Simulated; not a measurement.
The slab is C(100) 2x1 dimer surface, 2 rows of 3 dimers, 6 layers, bottom layer H-capped and fixed, every top atom capped by H; cell 10.1 x 7.5 Å; about 4 Å thick over the host's atoms, 24 atoms held. These are PBE-D3(BJ) (plane waves to 420 eV, PAW) values and carry that method's errors. k mesh 1 x 2 x 1. The slab states were run without spin polarisation. Slab thickness, cell and mesh are as stated and are not converged limits. No zero-point or entropy terms are included. Each state was relaxed from one prepared geometry.

One SiF2 a cell is brought to C(100)-2x1:H. Relaxed result near the molecule:

```
atom    x (Å)   y (Å)  z (Å)
------  -----  ------  -----
H(14)   3.130   0.630  7.374
H(62)   8.161   0.630  7.371
H(63)   5.652   0.630  7.356
H(79)   5.666   3.146  7.369
H(95)   5.670  -1.887  7.372
Si(b0)  6.056   1.046  9.669
F(b1)   6.045  -0.574  9.832
F(b2)   4.460   1.360  9.691
```

Q: What is the adsorption energy against the free SiF2 and the slab before, and how much of it is dispersion?

A: -0.28 eV (negative: bound); the D3 term gives -0.26 eV of it. Its closest contacts to the rest of the cell: Si(b0)...H(63) 2.38 Å, F(b2)...H(63) 2.72 Å, F(b2)...H(14) 2.77 Å.
